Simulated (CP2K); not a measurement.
CP2K run on Ba₂H₃I (P-3m1, lowered to P3m1 by displacing one atom; 6 atoms in the cell): relaxation of the atoms.

Computed with LDA (Pade form), GPW, DZVP-MOLOPT-SR-GTH basis, GTH-PADE potentials (GTH_POTENTIALS) run with CP2K 2026.2.

The change in words: one atom moved by 0.15 angstrom; EXTRAPOLATION: default → USE_GUESS; MAX_FORCE: default → 4e-05; RMS_FORCE: default → 3e-05. Reference geometry:
```
CELL_PARAMETERS angstrom
      4.51372     0.00000     0.00000
     -2.25686     3.90899     0.00000
      0.00000     0.00000     8.07895
ATOMIC_POSITIONS crystal
  Ba 0.66667 0.33333 0.68472
  Ba 0.33333 0.66667 0.31528
  H  0.66667 0.33333 0.35610
  H  0.33333 0.66667 0.64390
  H  0.00000 0.00000 0.50000
  I  0.00000 0.00000 0.00000
```

Reference input (self-consistent single point, DFT LDA (Pade form), GPW, DZVP-MOLOPT-SR-GTH basis, GTH-PADE potentials (GTH_POTENTIALS)): CUTOFF = 500 Ry; REL_CUTOFF = 50 Ry; KPOINTS/SCHEME = MONKHORST-PACK 3 3 2; GAMMA_CENTERED = T; XC_FUNCTIONAL = PADE; Ba/BASIS_SET = DZVP-MOLOPT-SR-GTH-q10; Ba/POTENTIAL = GTH-PADE-q10; H/BASIS_SET = DZVP-MOLOPT-SR-GTH-q1; H/POTENTIAL = GTH-PADE-q1; I/BASIS_SET = DZVP-MOLOPT-SR-GTH-q7; I/POTENTIAL = GTH-PADE-q7; METHOD = GPW. This run's input differs from it in these lines:

```diff
@@ -2,3 +2,3 @@
   PROJECT run
-  RUN_TYPE ENERGY_FORCE
+  RUN_TYPE GEO_OPT
   PRINT_LEVEL LOW
@@ -14,2 +14,3 @@
       EPS_DEFAULT 1E-10
+      EXTRAPOLATION USE_GUESS
     &END QS
@@ -66,3 +67,3 @@
       SCALED
-      Ba       0.66666700     0.33333300     0.68472000
+      Ba       0.66666700     0.33333300     0.70328700
       Ba       0.33333300     0.66666700     0.31528000
@@ -93,2 +94,18 @@
 &END FORCE_EVAL
+&MOTION
+  &GEO_OPT
+    OPTIMIZER BFGS
+    MAX_ITER 60
+    MAX_FORCE 4E-5
+    RMS_FORCE 3E-5
+  &END GEO_OPT
+  &PRINT
+    &CELL ON
+    &END CELL
+    &RESTART OFF
+    &END RESTART
+    &RESTART_HISTORY OFF
+    &END RESTART_HISTORY
+  &END PRINT
+&END MOTION
```

Output (repeated stretches shortened):

```
 SCF WAVEFUNCTION OPTIMIZATION

  Step     Update method      Time    Convergence         Total energy    Change
     1 NoMix/Diag. 0.40E+00      -     2.11672930       -64.4920515728 -6.45E+01
     2 Broy./Diag. 0.40E+00      -     0.02099978       -64.6178994737 -1.26E-01
     3 Broy./Diag. 0.40E+00      -     0.03878353       -64.4157045645  2.02E-01
     4 Broy./Diag. 0.40E+00      -     0.02556035       -64.4034143441  1.23E-02
     5 Broy./Diag. 0.40E+00      -     0.01461622       -64.4438517012 -4.04E-02
     6 Broy./Diag. 0.40E+00      -     0.00588085       -64.5022019407 -5.84E-02
   [... 9 lines left out ...]
    16 Broy./Diag. 0.40E+00      -     0.00000223       -64.4956829198 -9.04E-06
    17 Broy./Diag. 0.40E+00      -     0.00000133       -64.4956873039 -4.38E-06
    18 Broy./Diag. 0.40E+00      -     0.00000035       -64.4956905461 -3.24E-06
    19 Broy./Diag. 0.40E+00      -     0.00000007       -64.4956917890 -1.24E-06
  *** SCF run converged in    19 steps ***

  Overlap energy of the core charge distribution:               0.00000000000000
  Self energy of the core charge distribution:               -133.39426866566626
  Core Hamiltonian energy:                                     26.73772061083276
  Hartree energy:                                              52.81669129342527
  Exchange-correlation energy:                                -10.65583502762231

  Total energy:                                               -64.49569178903053

 ENERGY| Total FORCE_EVAL ( QS ) energy [hartree]            -64.495692296088066

 FORCES| Atomic forces [hartree/bohr]
 FORCES|   Atom     x               y               z               |f|
 FORCES|      1 -3.37230490E-08 -4.07220142E-10 -9.69244851E-03   9.69244851E-03
   [... lines left out ...]
  Total energy:                                               -64.49652035619444
  Total energy:                                               -64.49675074635510
 ***                    GEOMETRY OPTIMIZATION COMPLETED                      ***
   [... lines left out ...]
  Core Hamiltonian energy:                                     26.74359901212433
  Hartree energy:                                              52.81265922030632
  Exchange-correlation energy:                                -10.65874031311949

  Total energy:                                               -64.49675074635510

 ENERGY| Total FORCE_EVAL ( QS ) energy [hartree]            -64.496750746355104
```

The run converged. 

Summary of the result:
| Property | Result |
|---|---|
| Free energy E − TS | -1755.0460 eV |
| Top of the valence band (on the code's own zero) | 6.15 eV |
| Gap on the k-point mesh | 0.99 eV |
| Pressure | -3.70 GPa |
| Largest force (vector length) | 0.002 eV/Å |
| Self-consistent energy evaluations in the relaxation | 11 |

The starting cell comes from a database of computed structures (which also holds hypothetical and non-ambient phases and stackings), without a prior relaxation at this level. Its lattice was rescaled by up to half a per cent. For this run, on top of that: one atom moved by 0.15 angstrom. Spin-orbit coupling is off. Values carry the incompleteness of an atom-centred basis.

Cost on one core of a shared machine: roughly 7 min.
